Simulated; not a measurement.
**AlN (Cmc2_1): band-edge transport data**

```
AlN
1.0
    3.21003     0.00000     0.00000
   -1.60502     2.67058     0.00000
    0.00000     0.00000     4.94880
Al N
2 2
Cartesian
  0.00000   1.77410  -0.02541
  1.60502   0.89647   2.44899
  0.00000   1.75884   1.88120
  1.60502   0.91174   4.35560
```

Level of theory: PBE with spin-orbit coupling, rigid bands (plane waves, PAW). Condition of this run: uniaxial stress along a of -9 GPa (compression positive) (the target of the relaxation). Geometry: cell and atoms relaxed with PBEsol, then loaded as said.

```json
{
  "band_gap": "3.95 eV",
  "electron conductivity mass (300 K, dilute)": "0.30 (x), 0.31 (y), 0.30 (z) mₑ",
  "hole conductivity mass (300 K, dilute)": "2.9 (x), 3.7 (y), 0.38 (z) mₑ",
  "effective density of states N_c (300 K)": "4.2e18 cm⁻³",
  "effective density of states N_v (300 K)": "5.1e19 cm⁻³",
  "density_of_states_mass_electrons": "0.30 mₑ",
  "density_of_states_mass_holes": "1.61 mₑ",
  "Seebeck coefficient, n-type 1e19 cm⁻³, 300 K": "-155 μV/K",
  "Seebeck coefficient, p-type 1e19 cm⁻³, 300 K": "361 μV/K",
  "best p-type power factor at 300 K for τ = 10 fs (best axis; densities from 1e16 to 1e21 cm⁻³ tried, whether or not they can be reached)": "15.5 μW/(cm·K²) at 1e20 cm⁻³"
}
```

Rigid bands; masses and Seebeck coefficients take one relaxation time τ for all states and one kind of carrier; polarons and phonon drag are left out. Geometry: cell and atoms relaxed with PBEsol.
